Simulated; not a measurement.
Results of PBE-D3(BJ) (PAW) for rock-salt PrN.

Settings: plane-wave cutoff 500 eV, spin-polarised with parallel moments, scalar-relativistic PAW data made under PBE.

Computed at the level's own relaxed cell.

### Question
Predict the equilibrium volume per atom and equilibrium lattice constant a.

### Answer

- equilibrium volume per atom: 15.69 Å³/atom
- equilibrium lattice constant a: 5.007 Å

Note: the magnetic order was assumed, not searched for or taken from measurement; the 4f shell is treated without U or exact exchange, so its levels and filling can be wrong; the volume lies 8 % below that of the published cell.

Spin–orbit coupling is not included.

Cost on a shared machine: very roughly 40 core-seconds.
